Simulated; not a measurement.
Polar-o ZrO2 (model structure), treated with LDA (PAW).

Settings: plane-wave cutoff 500 eV, 6×6×6 k mesh, gaussian smearing 0.02 eV, scalar-relativistic PAW data made under PBE.

Cell (relaxed at this level):

```
ZrO2
1.0
    5.01520     0.00000     0.00000
    0.00000     5.02996     0.00000
    0.00000     0.00000     5.21330
Zr O
4 8
Direct
  0.26771   0.24655   0.03151
  0.73229   0.74655   0.96849
  0.73229   0.24655   0.53151
  0.26771   0.74655   0.46849
  0.07172   0.10984   0.36798
  0.92828   0.60984   0.63202
  0.92828   0.10984   0.86798
  0.07172   0.60984   0.13202
  0.53945   0.99961   0.23422
  0.46055   0.49961   0.76578
  0.46055   0.99961   0.73422
  0.53945   0.49961   0.26578
```

### Question
Predict the band gap.

### Answer

- band gap: 3.90 eV (on the SCF k mesh)

Spin–orbit coupling is not included.

The computed numbers hold no vibrational or temperature effects.

The result took very roughly 3 core-minutes.

A model structure was made by putting elements into a prototype or built by hand; here it ended with the formula and space group of a phase in our tables.
